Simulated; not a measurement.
Input for (CaO)6/(NaF)6 rock salt (001) superlattice on NaF:

Input:
```yaml
crystal:
  lattice:
    - [3.323736404, 0.0, 0.0]
    - [0.0, 3.323736404, 0.0]
    - [0.0, 0.0, 28.916896605]
  atoms:
    - { symbol: Ca, position: [0.0, 0.0, 0.0] }
    - { symbol: O, position: [0.5, 0.5, 0.0] }
    - { symbol: Ca, position: [0.5, 0.5, 0.0853912] }
    - { symbol: O, position: [0.0, 0.0, 0.0853912] }
    - { symbol: Ca, position: [0.0, 0.0, 0.1707823] }
    - { symbol: O, position: [0.5, 0.5, 0.1707823] }
    - { symbol: Ca, position: [0.5, 0.5, 0.2561735] }
    - { symbol: O, position: [0.0, 0.0, 0.2561735] }
    - { symbol: Ca, position: [0.0, 0.0, 0.3415646] }
    - { symbol: O, position: [0.5, 0.5, 0.3415646] }
    - { symbol: Ca, position: [0.5, 0.5, 0.4269558] }
    - { symbol: O, position: [0.0, 0.0, 0.4269558] }
    - { symbol: Na, position: [0.0, 0.0, 0.5102891] }
    - { symbol: F, position: [0.5, 0.5, 0.5102891] }
    - { symbol: Na, position: [0.5, 0.5, 0.5915646] }
    - { symbol: F, position: [0.0, 0.0, 0.5915646] }
    - { symbol: Na, position: [0.0, 0.0, 0.6728401] }
    - { symbol: F, position: [0.5, 0.5, 0.6728401] }
    - { symbol: Na, position: [0.5, 0.5, 0.7541157] }
    - { symbol: F, position: [0.0, 0.0, 0.7541157] }
    - { symbol: Na, position: [0.0, 0.0, 0.8353912] }
    - { symbol: F, position: [0.5, 0.5, 0.8353912] }
    - { symbol: Na, position: [0.5, 0.5, 0.9166667] }
    - { symbol: F, position: [0.0, 0.0, 0.9166667] }
basis:
  ecutwfc: 420
  ecutrho_ratio: 4
  xc_grid: 2
kpoints:
  mp_grid: { grid: [7, 7, 1] }
hamiltonian:
  xc: pbe
  dispersion: none
  pseudopotentials: { kind: paw }
scf:
  n_extra_bands: 16
  occupations: { method: fermi_dirac, width: 0.01 }
output:
  forces: true
  stress: true
  eigenstates:
    kpoints:
      - [0, 0, 0]
      - [0, 0, 0.5]
      - [0.5, 0.5, 0]
      - [0.5, 0, 0]
      - [0, 0.5, 0]
    e_range: [-4.0, 6.0]
    localisation: true
relax:
  f_tol: 0.02
  max_steps: 60
  cell: { fix: [a, b, angles], stress_tol: 0.08 }
```

These are PBE (plane waves to 420 eV, PAW) values and carry that method's errors. No spin–orbit coupling. Its k-point mesh 7×7×1, Fermi–Dirac width 0.01 eV.

Q: What does the end of the output print (band table and long remarks left out, numbers rounded to eight decimals)?

A: 
```
SCF converged after 5 iterations
Free energy (F): -28110.572849 eV
Harris-Foulkes:  -28110.572849 eV  (|F-HF|=3.42e-10)
Internal energy: -28110.572849 eV  (E = F + TS)
E sigma→0 (E₀):  -28110.572849 eV
Fermi energy:    7.524381 eV
--- Per-component energies (eV) ---
  E_band       = -2007.274667
  E_kinetic    = 4715.009559
  E_local      = -15772.173010  (includes V_loc(G=0)·N_el)
  E_nonlocal   = 1801.223901
  E_hartree    = 5509.862681
  E_xc         = -2001.631052
  E_vxc        = -2536.138273  (∫ρ·V_xc dr)
  E_paw        = -8879.942989  (= ΣΔE_a)
  E_vpaw       = -1234.949381  (= ΣTr[D̂ρ^β])
  E_aug_tail   = 0.026938  (compensation charges beyond the density's cutoff)
  E_ewald      = -13482.948876
  E_smearing   = 0.000000  (= −TS)
  E_closure    = 0.000000  (closes the sum)
  Σ components = -28110.572849   (vs F -28110.572849, Δ=0.00e0)
--- Forces (eV/Å), atoms counted from 1 ---
  atom   1  Ca     0.00000000     0.00000000     0.00021022
  atom   2  O      0.00000000     0.00000000     0.00119957
  atom   3  Ca     0.00000000     0.00000000    -0.00053469
  atom   4  O      0.00000000     0.00000000    -0.00044867
  atom   5  Ca     0.00000000     0.00000000    -0.00063442
  atom   6  O      0.00000000     0.00000000    -0.00009466
  atom   7  Ca     0.00000000     0.00000000     0.00063442
  atom   8  O      0.00000000     0.00000000     0.00009466
  atom   9  Ca     0.00000000     0.00000000     0.00053469
  atom  10  O      0.00000000     0.00000000     0.00044867
  atom  11  Ca     0.00000000     0.00000000    -0.00021022
  atom  12  O      0.00000000     0.00000000    -0.00119957
  atom  13  Na    0.00000000    0.00000000    -0.00116166
  atom  14  F      0.00000000     0.00000000    -0.00240657
  atom  15  Na     0.00000000     0.00000000     0.00170636
  atom  16  F      0.00000000     0.00000000     0.00114707
  atom  17  Na     0.00000000     0.00000000    -0.00037452
  atom  18  F      0.00000000     0.00000000    -0.00005489
  atom  19  Na     0.00000000     0.00000000     0.00037452
  atom  20  F     0.00000000     0.00000000     0.00005489
  atom  21  Na     0.00000000     0.00000000    -0.00170636
  atom  22  F      0.00000000     0.00000000    -0.00114707
  atom  23  Na     0.00000000    0.00000000     0.00116166
  atom  24  F      0.00000000     0.00000000     0.00240657
  max |Σ_I F_I| component: 4.34e-19 eV/Å
--- Stress (GPa, compression-positive) ---
        3.521910       0.000000       0.000000
        0.000000       3.521910       0.000000
        0.000000       0.000000      -0.011269
  P = ⅓ Tr σ = 2.3442 GPa (23.442 kbar)
--- Relaxed structure (4 steps of the walk, 4 accepted, 1 SCFs on fresh bases) ---
  F+E_penalty+E_count = -28110.57284901 eV   max|allowed force component| = 2.407e-3 eV/Å   (the final SCF, on the basis selected at the relaxed cell)
  cell:  # Å, volume = 319.2008 Å³
    - [3.32373640, 0.0, 0.0]
    - [0.0, 3.32373640, 0.0]
    - [0.0, 0.0, 28.89420870]
  atoms:
    - { symbol: Ca, position: [0.0, 0.0, 0.00157788] }
    - { symbol: O, position: [0.50000000, 0.50000000, 0.00180723] }
    - { symbol: Ca, position: [0.50000000, 0.50000000, 0.08597013] }
    - { symbol: O, position: [0.0, 0.0, 0.08584997] }
    - { symbol: Ca, position: [0.0, 0.0, 0.17098672] }
    - { symbol: O, position: [0.50000000, 0.50000000, 0.17103288] }
    - { symbol: Ca, position: [0.50000000, 0.50000000, 0.25596908] }
    - { symbol: O, position: [0.0, 0.0, 0.25592292] }
    - { symbol: Ca, position: [0.0, 0.0, 0.34098567] }
    - { symbol: O, position: [0.50000000, 0.50000000, 0.34110583] }
    - { symbol: Ca, position: [0.50000000, 0.50000000, 0.42537792] }
    - { symbol: O, position: [0.0, 0.0, 0.42514857] }
    - { symbol: Na, position: [0.0, 0.0, 0.50957764] }
    - { symbol: F, position: [0.50000000, 0.50000000, 0.51022061] }
    - { symbol: Na, position: [0.50000000, 0.50000000, 0.59149561] }
    - { symbol: F, position: [0.0, 0.0, 0.59137872] }
    - { symbol: Na, position: [0.0, 0.0, 0.67278562] }
    - { symbol: F, position: [0.50000000, 0.50000000, 0.67280863] }
    - { symbol: Na, position: [0.50000000, 0.50000000, 0.75417018] }
    - { symbol: F, position: [0.0, 0.0, 0.75414717] }
    - { symbol: Na, position: [0.0, 0.0, 0.83546019] }
    - { symbol: F, position: [0.50000000, 0.50000000, 0.83557708] }
    - { symbol: Na, position: [0.50000000, 0.50000000, 0.91737816] }
    - { symbol: F, position: [0.0, 0.0, 0.91673519] }
```

Cost: roughly 2.2 core-minutes.
